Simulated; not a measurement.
Coverage and cell size: Cl on 1x1 and 2x2 cells of the (001) (indexed on the two-atom tetragonal cell) surface of TiAl (cut with top plane Al), one adsorbate a cell. Energies against ½ Cl2(g), without zero-point or thermal terms.

These are PBE (plane waves to 420 eV, PAW) values and carry that method's errors.

```csv
"site, area an adsorbate",atoms,E_ads (eV),height over the mean of the top Al atoms (Å),Δ work function (eV),rough cost
"bridge Al-Al (span 2.8 Å), 8 Å²",6,-1.48,1.79,0.96,roughly 40 core-seconds
"bridge Al-Al (span 2.8 Å), 32 Å²",21,-2.56,2.05,?,very roughly 5 core-minutes
"top Al, 8 Å²",6,?,2.16,?,around 22 core-seconds (rough)
"top Al, 32 Å²",21,-2.50,2.31,?,roughly 2.5 core-minutes
```

**Question.** What belongs in the gaps?

**Answer.** 
- bridge Al-Al (span 2.8 Å), 32 Å², Δ work function (eV): 0.18
- top Al, 8 Å², E_ads (eV): -1.37
- top Al, 8 Å², Δ work function (eV): 1.64
- top Al, 32 Å², Δ work function (eV): 0.97
